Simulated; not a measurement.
Input for Tl 2H with hex-perfect stacking, 10 layers:

Input:
```yaml
crystal:
  lattice:
    - [3.601228476, 0.000000028, 0.0]
    - [-1.800614264, 3.11875533, 0.0]
    - [0.0, 0.0, 27.981295471]
  atoms:
    - { symbol: Tl, position: [0.0, 0.0, 0.0] }
    - { symbol: Tl, position: [0.3333333, 0.6666667, 0.1] }
    - { symbol: Tl, position: [0.0, 0.0, 0.2] }
    - { symbol: Tl, position: [0.3333333, 0.6666667, 0.3] }
    - { symbol: Tl, position: [0.0, 0.0, 0.4] }
    - { symbol: Tl, position: [0.3333333, 0.6666667, 0.5] }
    - { symbol: Tl, position: [0.0, 0.0, 0.6] }
    - { symbol: Tl, position: [0.3333333, 0.6666667, 0.7] }
    - { symbol: Tl, position: [0.0, 0.0, 0.8] }
    - { symbol: Tl, position: [0.3333333, 0.6666667, 0.9] }
basis:
  ecutwfc: 420
  ecutrho_ratio: 4
  xc_grid: 2
kpoints:
  mp_grid: { grid: [21, 21, 2] }
hamiltonian:
  xc: pbe
  dispersion: none
  pseudopotentials: { kind: paw }
scf:
  n_extra_bands: 23
  occupations: { method: fermi_dirac, width: 0.05 }
output:
  forces: true
  stress: true
relax:
  f_tol: 0.01
  max_steps: 60
  cell: { fix: [a, b, gamma], stress_tol: 0.03 }
```

Method: PBE (plane waves to 420 eV, PAW). No spin–orbit coupling. Its k-point mesh 21×21×2, Fermi–Dirac width 0.05 eV.

Task: What does the end of the output print (band table and long remarks left out, numbers rounded to eight decimals)?

Result: 
```
SCF converged after 5 iterations
Free energy (F): -114441.542495 eV
Harris-Foulkes:  -114441.542495 eV  (|F-HF|=5.82e-11)
Internal energy: -114441.501560 eV  (E = F + TS)
E sigma→0 (E₀):  -114441.522027 eV
Entropy (-TS):   -0.040935 eV (-4.093 meV/atom)
Fermi energy:    9.071706 eV
--- Per-component energies (eV) ---
  E_band       = -82.306485
  E_kinetic    = 3329.850690
  E_local      = -9323.530770  (includes V_loc(G=0)·N_el)
  E_nonlocal   = 3171.283835
  E_hartree    = 3441.066796
  E_xc         = -2305.036180
  E_vxc        = -1417.973503  (∫ρ·V_xc dr)
  E_paw        = -101639.355858  (= ΣΔE_a)
  E_vpaw       = -2724.070924  (= ΣTr[D̂ρ^β])
  E_aug_tail   = 0.000332  (compensation charges beyond the density's cutoff)
  E_ewald      = -11115.780404
  E_smearing   = -0.040935  (= −TS)
  E_closure    = 0.000000  (closes the sum)
  Σ components = -114441.542495   (vs F -114441.542495, Δ=0.00e0)
--- Forces (eV/Å), atoms counted from 1 ---
  atom   1  Tl    0.00000000     0.00000000     0.00000000
  atom   2  Tl     0.00000000    0.00000000    0.00000000
  atom   3  Tl     0.00000000     0.00000000     0.00000000
  atom   4  Tl    0.00000000    0.00000000    0.00000000
  atom   5  Tl    0.00000000     0.00000000     0.00000000
  atom   6  Tl    0.00000000    0.00000000    0.00000000
  atom   7  Tl    0.00000000     0.00000000     0.00000000
  atom   8  Tl    0.00000000    0.00000000    0.00000000
  atom   9  Tl     0.00000000     0.00000000     0.00000000
  atom  10  Tl     0.00000000    0.00000000    0.00000000
  max |Σ_I F_I| component: 1.94e-17 eV/Å
--- Stress (GPa, compression-positive) ---
       -0.134719       0.000000       0.000000
       0.000000      -0.134719      0.000000
        0.000000      0.000000       0.000971
  P = ⅓ Tr σ = -0.0895 GPa (-0.895 kbar)
--- Relaxed structure (3 steps of the walk, 3 accepted, 1 SCFs on fresh bases) ---
  F+E_penalty+E_count = -114441.54249476 eV   max|allowed force component| = 2.026e-17 eV/Å   (the final SCF, on the basis selected at the relaxed cell)
  cell:  # Å, volume = 315.7153 Å³
    - [3.60122848, 2.90111070e-8, 0.0]
    - [-1.80061426, 3.11875533, 0.0]
    - [0.0, 0.0, 28.11018527]
  atoms:
    - { symbol: Tl, position: [0.0, 0.0, 0.0] }
    - { symbol: Tl, position: [0.33333333, 0.66666667, 0.10000000] }
    - { symbol: Tl, position: [0.0, 0.0, 0.20000000] }
    - { symbol: Tl, position: [0.33333333, 0.66666667, 0.30000000] }
    - { symbol: Tl, position: [0.0, 0.0, 0.40000000] }
    - { symbol: Tl, position: [0.33333333, 0.66666667, 0.5] }
    - { symbol: Tl, position: [0.0, 0.0, 0.60000000] }
    - { symbol: Tl, position: [0.33333333, 0.66666667, 0.70000000] }
    - { symbol: Tl, position: [0.0, 0.0, 0.80000000] }
    - { symbol: Tl, position: [0.33333333, 0.66666667, 0.9] }
```

Cost: very roughly 4 core-minutes.
